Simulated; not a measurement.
Reference: Ni (Fm-3m), r2SCAN, rigid bands (plane waves, PAW, scalar-relativistic); geometry: cell and atoms relaxed with PBEsol.

```xyz
1
Lattice="0.0000 1.7310 1.7310 1.7310 0.0000 1.7310 1.7310 1.7310 0.0000" Properties=species:S:1:pos:R:3 pbc="T T T"
Ni     0.0000     0.0000     0.0000
```
The Ni run started spin-polarised and ended ferromagnetic; Pt, Ir and Rh below were run without spin polarisation.

| Property | Result |
|---|---|
| density of states at the Fermi level per atom | 1.15 states/eV |
| Drude plasma energy | 7.9 eV |
| root-mean-square Fermi velocity | 4.6 ×10⁵ m/s |

Task: Swap Ni for Pt, keeping the structure type. How do these values move?

Result: Pt (Fm-3m): volume per atom 10.4 to 15.0 Å³; density of states at the Fermi level per atom rises (1.15 states/eV to 1.90 states/eV); Drude plasma energy rises (7.9 eV to 9.0 eV); root-mean-square Fermi velocity rises (4.6 ×10⁵ m/s to 5.0 ×10⁵ m/s).

Task: Swap Ni for Ir, keeping the structure type. How do these values move?

Result: Ir (Fm-3m): volume per atom 10.4 to 14.0 Å³; density of states at the Fermi level per atom falls (1.15 states/eV to 0.84 states/eV); Drude plasma energy rises (7.9 eV to 10.9 eV); root-mean-square Fermi velocity rises (4.6 ×10⁵ m/s to 8.7 ×10⁵ m/s).

Task: Swap Ni for Rh, keeping the structure type. How do these values move?

Result: Rh (Fm-3m): volume per atom 10.4 to 13.5 Å³; density of states at the Fermi level per atom stays about the same (1.15 states/eV to 1.19 states/eV); Drude plasma energy rises (7.9 eV to 10.5 eV); root-mean-square Fermi velocity rises (4.6 ×10⁵ m/s to 6.9 ×10⁵ m/s).

Moves up to 8 % count as about the same. Metals at this level; values at 300 K, both spins, means over directions. As a rough test of the mesh, the Fermi surface's area from every second k point differs by up to 5 %. Spin-orbit coupling is left out.

Ferromagnetic order is imposed in Ni (Fm-3m). The missing spin-orbit coupling matters most for Ir (Fm-3m), Pt (Fm-3m).
